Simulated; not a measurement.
A 63-atom cell of Mg on the Al site + N vacancy in zinc-blende AlN, charge +1, off equilibrium (a step of a relaxation). These are PBE, PAW (plane waves to 420 eV) values and carry that method's errors. 2×2×2 shifted k-points, spin-polarised from a moment of 1 μB. The relaxation began from the geometry relaxed at the charge before, with small random moves.

```
63
Lattice="8.806 0.000 0.000 0.000 0.000 -8.806 0.000 8.806 0.000" Properties=species:S:1:pos:R:3 pbc="T T T"
Mg    -0.055     0.071     0.075
Al    -0.024     2.204    -2.211
Al     2.198     2.235     0.026
Al     2.303     0.152    -2.328
N      1.107     3.309    -1.088
N      1.107     1.105    -3.289
N      3.316     1.098    -1.090
N      3.298     3.304    -3.293
Al     0.014     4.388     0.002
Al    -0.130     6.476    -2.356
Al     2.338     6.485     0.141
Al     2.199     4.394    -2.190
N      1.094     5.492    -3.296
N      3.285     5.503    -1.089
N      3.291     7.685    -3.305
Al     0.011    -0.011    -4.415
Al     0.013     2.198    -6.584
Al     2.213     2.223    -4.426
Al     2.196     0.010    -6.564
N      1.102     3.309    -5.489
N      1.167     1.163    -7.641
N      3.309     1.094    -5.483
N      3.311     3.308    -7.699
Al    -0.012     4.377    -4.422
Al    -0.025     6.613    -6.605
Al     2.207     6.606    -4.404
Al     2.203     4.376    -6.581
N      1.100     7.714    -5.507
N      1.108     5.498    -7.709
N      3.293     5.503    -5.499
N      3.312     7.705    -7.719
Al     4.401     0.003     0.023
Al     4.423     2.222    -2.206
Al     6.595     2.193     0.001
Al     6.571     0.001    -2.206
N      5.485     3.311    -1.101
N      5.481     1.095    -3.311
N      7.643     1.165    -1.192
N      7.703     3.317    -3.315
Al     4.419     4.383     0.012
Al     4.414     6.610    -2.192
Al     6.597     6.602    -0.004
Al     6.581     4.370    -2.199
N      5.514     7.700    -1.112
N      5.498     5.504    -3.293
N      7.692     5.492    -1.085
N      7.683     7.701    -3.293
Al     4.428     0.003    -4.423
Al     4.409     2.202    -6.602
Al     6.600     2.199    -4.403
Al     6.595    -0.015    -6.613
N      5.498     3.303    -5.500
N      5.508     1.091    -7.710
N      7.704     1.107    -5.502
N      7.702     3.301    -7.703
Al     4.404     4.396    -4.403
Al     4.427     6.587    -6.577
Al     6.574     6.593    -4.426
Al     6.602     4.395    -6.600
N      5.490     7.699    -5.490
N      5.483     5.494    -7.701
N      7.702     5.493    -5.484
N      7.659     7.620    -7.650
```

Q: Which atoms (counted from 1) feel the largest forces, and how much energy is released by the end of this relaxation?

A: 
```
atom     Fx     Fy     Fz  size (eV/Å)
----  -----  -----  -----  -----------
Al4    0.82  -0.70   0.29         1.11
N6    -0.49   0.22  -0.59         0.80
N31   -0.10   0.20   0.73         0.76
Al10  -0.27  -0.24   0.66         0.75
Al19   0.07   0.26  -0.66         0.71
Al32   0.36  -0.14  -0.55         0.67
```
Relaxation lowers the energy by 0.18 eV.
